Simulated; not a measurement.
**Ru: element substitutions**

The parent structure is Ru in the hcp (Mg type) structure (space group P6_3/mmc, No. 194; a = 2.692 Å, c = 4.246 Å).

Each row replaces one element on all its sites; cell and atoms are relaxed.

All numbers come from PBEsol (plane waves to 420 eV, PAW, no spin-orbit coupling).

```json
[
 {"change": "base", "c/a ratio": "1.577", "shortest interatomic distance": "4.972 bohr"},
 {"change": "Ru → Si", "c/a ratio": "1.703", "shortest interatomic distance": "5.035 bohr"},
 {"change": "Ru → Pd", "c/a ratio": "1.674", "shortest interatomic distance": "5.145 bohr"},
 {"change": "Ru → Co", "c/a ratio": "1.615", "shortest interatomic distance": "4.610 bohr"}
]
```

The magnetic state is the one reached from the starting moments; the real material's order can differ, and small cells can't hold many antiferromagnetic ones. No phonon test of stability was made. For Si and Pd in this form, whether it has been made was not checked. Spin-polarised in the final run: Co; the other runs are not. Pd lies near a magnetic instability that expansion can trigger; it was not tested. Pd has a high density of states at the Fermi level and may be magnetic at this level. This is not the structure that Si has at room temperature and ambient pressure. This is not the structure that Pd has at room temperature and ambient pressure.

The program is a code for electronic structure.
